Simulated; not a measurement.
Results of PBE0 (PAW) for MgO2H2 (P-3m1, No. 164).

Numerical settings: plane-wave cutoff 460 eV, 9×9×6 k mesh (along the axes of the cell as run), Fermi–Dirac smearing 0.01 eV, scalar-relativistic PAW data made under PBE.

Computed at the level's own relaxed cell.

Problem. Give the computed band gap, lattice parameter a and c axis length.

Solution. 
* **band gap**: 6.92 eV (on the SCF k mesh)
* **lattice parameter a**: 3.150 Å
* **c axis length**: 4.774 Å

Static lattice: no zero-point or thermal effects.

The result took very roughly 19 core-minutes.
